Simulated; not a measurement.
## How the enthalpy of formation of CsCl-type SrTe (model structure) moves with the method

No measured value is used here.

```
level (code)     value (eV/atom)
---------------  ---------------
LDA          (withheld)
PBE              -1.509
PBEsol           -1.532
r²SCAN           -1.774
HSE06            -1.698
PBE0         (withheld)
```

Complete the blanks.


- LDA, value (eV/atom): -1.574
- PBE0, value (eV/atom): -1.729

Density-functional levels without +SOC have no spin–orbit coupling, which shifts binding energies of heavy elements. HSE06, PBE0: hybrids on metals are sensitive to the k mesh and can open a false gap. Values are at the level's own equilibrium cell; PBE0 at the r²SCAN cell. The program's density-functional and Hartree–Fock values are scalar-relativistic unless marked +SOC, with PAW data made under PBE.

A model structure was made by putting elements into a prototype or built by hand; it is no filed structure, need not be a known phase, and can be a saddle point held by its symmetry.
